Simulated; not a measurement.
Consider the following.

```
CELL_PARAMETERS angstrom
      3.85471     0.00000     0.00000
      0.00000     3.85471     0.00000
      0.00000     0.00000     3.85471
ATOMIC_POSITIONS crystal
  Pb 0.00000 0.00000 0.00000
  Ti 0.50000 0.50000 0.50000
  O  0.00000 0.50000 0.50000
  O  0.50000 0.50000 0.00000
  O  0.50000 0.00000 0.50000
```

No spin polarisation.

All numbers come from an electronic-structure code, PBE, PAW, cutoff 420 eV, spin-orbit coupling left out, earlier PAW set. Γ-centred 8×8×8 mesh, Fermi–Dirac width 0.05 eV.

### Question
Predict the band gap and width of the top valence band.

### Answer
* **Band gap**: 1.54 eV
* **Width of the top valence band**: 1.48 eV

With Pb present, leaving out spin-orbit coupling can change the band edges. Load acts through the strain it causes; cell and atoms are relaxed under it. No phonon test of stability was made. No other phases were tried under pressure. The final runs are not spin-polarised. The cell was made from PbTiO$_{3}$ in the cubic perovskite structure (space group Pm-3m, No. 221) by this change: pressure 18 GPa. Many cubic perovskites are stable only at high temperature; tilts and polar distortions were not tested. This is not the structure that PbTiO3 has at room temperature and ambient pressure.
